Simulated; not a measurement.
# Short convergence ladders for PbTe (Fm-3m, 2 atoms in the cell)

```
PbTe
1.0
    0.00000     3.22031     3.22031
    3.22031     0.00000     3.22031
    3.22031     3.22031     0.00000
Te Pb
1 1
Direct
  0.50000   0.50000   0.50000
  0.00000   0.00000   0.00000
```

Base method: PBE (plane waves, PAW).

Base settings: basis.ecutwfc = 420 eV; kpoints.mp_grid.grid = 7 7 7; hamiltonian.xc = pbe; hamiltonian.pseudopotentials = {kind: paw} (the program's default PAW files); scf.occupations.method = fermi_dirac; scf.occupations.width = 0.05 eV.

The count of work is k-points × plane waves × bands × iterations; it is no time. Core times come from one kind of shared machine, to one figure; runs under 30 s give none.

**Zone-centre phonons against the mesh**

In this ladder: scf.occupations.method = fixed; scf.occupations.width = default; phonons.method = dfpt; phonons.dielectric = true; phonons.rigid_motions = translations.

Frequencies are those of the unrelaxed cell, without the LO-TO term of polar crystals. At 4 4 4 the highest frequency is the zero of the acoustic modes: the optical modes are not real there, a fault of the coarse mesh and no sign of an unstable crystal.

Only quantities that move along the ladder and can be compared are tabulated.

```csv
kpoints.mp_grid.grid,highest zone-centre frequency (cm⁻¹),core time / last (rough)
3 3 3,9.4,0.2
4 4 4,0.0,0.3
5 5 5,38.7,0.2
6 6 6,43.7,0.3
11 11 11,51.7,0.7
13 13 13,52.0,1
```

Coarsest kpoints.mp_grid.grid that holds the highest zone-centre frequency within 2 cm⁻¹ of the last step, with all finer ones: 11 11 11; the step before is off by 8.3 cm⁻¹.

**The size of the supercell around a displaced atom**

On PbTe (Fm-3m, 4 atoms in the cell), and larger cells.

Steps: 2 x 1 x 1 supercell, one Te atom moved by 0.02 angstrom along z; 2 x 2 x 1 supercell, one Te atom moved by 0.02 angstrom along z; and so on, with the mesh thinned roughly in proportion. Rounding to whole numbers changes its density a little (4 4 4 for 2 x 2 x 2, 3 4 4 for 3 x 2 x 2), so part of the small last change can come from the mesh.

Only quantities that move along the ladder and can be compared are tabulated.

| atoms | largest change of a force by the displacement (eV/Å) | count of work / last | core time / last (rough) |
|---|---|---|---|
| 4 | 0.0573 | 0.11 | 0.05 |
| 8 | 0.0685 | 0.16 | 0.07 |
| 16 | 0.0707 | 0.26 | 0.1 |
| 24 | 0.0737 | 1.0 | 1 |

Smallest size that holds the largest change of a force by the displacement within 0.002 eV/Å: not settled: the last two steps still differ by 0.0030 eV/Å, over half the tolerance, so the ladder does not show it.

On the base run: the starting cell has typed, rounded lattice constants, without a prior relaxation at this level. Its lattice was rescaled by up to half a per cent. A gap is left out here, as mesh or smearing make it unsure.

Left out of this page: 1 run of the series stopped by limits of time or memory.

Keys are those of the program.
